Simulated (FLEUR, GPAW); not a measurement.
A GPAW input for a self-consistent single point of TiS2 (P-3m1, 3 atoms in the cell) (DFT PBE, plane waves, GPAW PAW datasets PBE (gpaw-data 1.0.1)):

```python
from ase import Atoms
from ase.units import GPa
from gpaw import GPAW

atoms = Atoms(['Ti', 'S', 'S'],
              cell=[[1.669877, -2.892312, 0.000000],
                    [1.669877, 2.892312, 0.000000],
                    [0.000000, 0.000000, 5.582580]],
              scaled_positions=[[0.000000, 0.000000, 0.000000],
                                [0.333333, 0.666667, 0.250000],
                                [0.666667, 0.333333, 0.750000]],
              pbc=True)

calc = GPAW(mode={'name': 'pw', 'ecut': 800},
            xc='PBE',
            kpts={'size': (11, 11, 6), 'gamma': True},
            occupations={'name': 'fermi-dirac', 'width': 0.1},
            nbands=-7,
            convergence={'forces': 0.001},
            symmetry={'symmorphic': False, 'tolerance': 0.0005},
            maxiter=100)

atoms.calc = calc

energy = atoms.get_potential_energy()
print('Energy (eV):', round(energy, 6))
forces = atoms.get_forces()
print('Forces (eV/Ang):')
print(forces.round(5))
stress = atoms.get_stress()
print('Stress (GPa, Voigt):', (stress / GPa).round(4))
```

**Question.** Write the same calculation as an input for FLEUR.

**Answer.** This is the input that was run; spellings and numerical settings could be chosen otherwise.

Input of the input generator:

```
TiS2
&input film=f /
3.1556102974 -5.4656773640 0.0000000000
3.1556102974 5.4656773640 0.0000000000
0.0000000000 0.0000000000 10.5495472688
1.0
1.0 1.0 1.0

3
22 -0.0000000000 -0.0000000000 0.0000000000
16 0.3333333333 0.6666666667 0.2500000000
16 0.6666666667 0.3333333333 0.7500000000

&comp jspins=1 /
&kpt div1=11 div2=11 div3=6 gamma=t /
&end /
```

```xml
<?xml version="1.0" encoding="UTF-8" standalone="no"?>
<fleurInput fleurInputVersion="0.39">
   <comment>
      TiS2                                                                                                
   </comment>
   <calculationSetup>
      <cutoffs Kmax="4.0" Gmax="16.0" GmaxXC="16.0" numbands="0"/>
      <scfLoop itmax="60" minDistance="0.00001" maxIterBroyd="25" imix="Anderson" alpha="0.05" precondParam="0.0" spinf="2.0"/>
      <coreElectrons ctail="T" frcor="F" kcrel="0" coretail_lmax="0"/>
      <xcFunctional name="pbe" relativisticCorrections="F"/>
      <magnetism jspins="1"/>
      <soc l_soc="F" theta="0.0" phi="0.0" spav="F"/>
      <expertModes spex="0" secvar="F"/>
      <geometryOptimization l_f="T" forcealpha="1.0" forcemix="BFGS" epsdisp="0.00001" epsforce="0.00001"/>
      <ldaU l_linMix="F" mixParam="0.05" spinf="1.0"/>
   </calculationSetup>
   <cell>
      <bzIntegration valenceElectrons="24.0" mode="hist" fermiSmearingEnergy="0.00367493">
         <kPointListSelection listName="default-1"/>
         <!-- k-points included here -->
         <xi:include xmlns:xi="http://www.w3.org/2001/XInclude" href="kpts.xml"> </xi:include>
      </bzIntegration>
      <!-- symmetry operations included here -->
      <xi:include xmlns:xi="http://www.w3.org/2001/XInclude" href="sym.xml"> </xi:include>
      <bulkLattice scale="1.0">
         <bravaisMatrix>
            <row-1>    3.1556102974000000    -5.4656773640000003     0.0000000000000000</row-1>
            <row-2>    3.1556102974000000     5.4656773640000003     0.0000000000000000</row-2>
            <row-3>    0.0000000000000000     0.0000000000000000    10.5495472687999996</row-3>
         </bravaisMatrix>
      </bulkLattice>
   </cell>
   <atomSpecies>
      <species name="Titanium (Ti)" element="Ti" atomicNumber="22">
         <mtSphere radius="2.49" gridPoints="877" logIncrement="0.014"/>
         <atomicCutoffs lmax="10" lnonsphr="8"/>
         <electronConfig flipSpins="F">
            <coreConfig>(1s1/2) (2s1/2) (2p1/2) (2p3/2)</coreConfig>
            <valenceConfig>(3s1/2) (3p1/2) (3p3/2) (4s1/2) (3d3/2) (3d5/2)</valenceConfig>
            <stateOccupation state="(3d3/2)" spinUp="0.4" spinDown="0.4"/>
            <stateOccupation state="(3d5/2)" spinUp="0.6" spinDown="0.6"/>
         </electronConfig>
         <energyParameters s="4" p="4" d="3" f="4"/>
         <lo type="SCLO" l="0" n="3" eDeriv="0"/>
         <lo type="SCLO" l="1" n="3" eDeriv="0"/>
      </species>
      <species name="Sulfur (S)" element="S" atomicNumber="16">
         <mtSphere radius="1.62" gridPoints="573" logIncrement="0.02"/>
         <atomicCutoffs lmax="6" lnonsphr="4"/>
         <electronConfig flipSpins="F">
            <coreConfig>(1s1/2) (2s1/2) (2p1/2) (2p3/2)</coreConfig>
            <valenceConfig>(3s1/2) (3p1/2) (3p3/2)</valenceConfig>
            <stateOccupation state="(3p1/2)" spinUp="0.6666666666667" spinDown="0.6666666666667"/>
            <stateOccupation state="(3p3/2)" spinUp="1.3333333333333" spinDown="1.3333333333333"/>
         </electronConfig>
         <energyParameters s="3" p="3" d="3" f="4"/>
      </species>
   </atomSpecies>
   <atomGroups>
      <atomGroup species="Titanium (Ti)">
         <relPos label="                   1">.0000000000 .0000000000 .0000000000</relPos>
         <force calculate="T" relaxXYZ="TTT"/>
      </atomGroup>
      <atomGroup species="Sulfur (S)">
         <relPos label="                   2">1.000/3.000 -1.000/3.000 1.000/4.000</relPos>
         <relPos label="                   3">-1.000/3.000 1.000/3.000 -1.000/4.000</relPos>
         <force calculate="T" relaxXYZ="TTT"/>
      </atomGroup>
   </atomGroups>
   <output dos="F" band="F" slice="F">
      <checks vchk="F" cdinf="F"/>
      <bandDOS minEnergy="-.5*Htr" maxEnergy="0.5*Htr" sigma="0.015" storeEVData="T"/>
      <vacuumDOS vacdos="F" integ="F" star="F" nstars="0" locx1="0.0" locy1="0.0" locx2="0.0" locy2="0.0" nstm="0" tworkf="0.0"/>
      <unfoldingBand unfoldBand="F" supercellX="1" supercellY="1" supercellZ="1"/>
      <plotting iplot="0" polar="F">
         <plot TwoD="T" vec1="  1.0  0.0  0.0" vec2="  0.0  1.0  0.0" vec3="  0.0  0.0  1.0" zero="  0.0  0.0  0.0" file="plot"/>
      </plotting>
      <chargeDensitySlicing numkpt="0" minEigenval="0.0" maxEigenval="0.0" nnne="0" pallst="F"/>
      <specialOutput eonly="F"/>
      <magneticCircularDichroism mcd="F" energyLo="-10.0" energyUp="0.0"/>
   </output>
  <!-- We include the file relax.xml here to enable relaxations (see documentation) -->
  <xi:include xmlns:xi="http://www.w3.org/2001/XInclude" href="relax.xml"> <xi:fallback/> </xi:include>
</fleurInput>
```

This FLEUR input gives the energy and forces, but not the stress that the GPAW script also prints. With `l_f="T"` it computes the forces and, once converged, writes displacements for a next relaxation step, which a single point leaves unused. Basis settings and potentials, where a program has them, do not carry over. This input uses DFT, PBE, all-electron FLAPW (FLEUR), scalar-relativistic valence.

The starting cell has typed, rounded lattice constants, without a prior relaxation at this level. Its lattice was rescaled by a random factor within 2.5 % of one.
